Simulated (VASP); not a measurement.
**PbTe: stress against strain**

PbTe (rock salt, Fm-3m, 34.891 Å³/atom and stress up to 0.01 GPa in the relaxed cell, cube axes along x, y and z) under a strain ε along a cube axis (axis z), the other axes held. r2SCAN in VASP (plane waves, PAW), 480 eV, 8×8×8 Γ-centred mesh, Gaussian smearing 0.05 eV; ions are relaxed, or left where forces stay under 0.02 eV/Å, within the symmetry of each cell. Stress is positive for a compressed cell.

Here s stands for strain and y for stress zz.

```csv
strain (%),stress zz (GPa)
-1.00,1.21
-0.50,0.58
0.00,0.00
0.50,-0.56
1.00,-1.07
2.00,?
```

The 5 complete rows are fitted with a straight line, y against s. Means: s 0, y 0.032. About the means, the sum of products is -2.8500 and the sum of squares of s is 2.5000; the slope is their ratio. Least squares gives y = 0.032 - 1.1400·s. Residuals (row less fit): 0.038, -0.022, -0.032, -0.022, 0.038; standard error 0.040 (degrees of freedom: 3). The slope gives the elastic constant C11 = 114 ± 3 GPa (± standard error of the fit, which holds the terms cut off).

Problem. What does the fit predict for y at s = 2.00, and how far is the calculated value from it?

Solution. y = 0.032 - 1.1400 × 2.0 = -2.248 GPa. The calculation gives -2.01 GPa, 0.238 GPa above the prediction (7.4 % of the range of y in the table). The row lies outside the fitted rows, so this is an extrapolation. From the scatter of the fitted rows alone, a prediction at this place has a standard error of 0.067 GPa, so the miss is 3.6 times that.

A polynomial of degree 2 through the 6 other runs of the series gives -2.00 there, so most of the miss is curvature that the fit leaves out. Spin-orbit coupling is left out, which can shift these values for the heavy elements here. Rows are the converged runs of the series near zero and its far end, less any whose ions stayed unrelaxed beside relaxed ones; series whose fitted rows scatter by over a few per cent of the range, as at a crossing or softening among them, aren't shown in this form. Most that stay on the fit to the last digits aren't either.
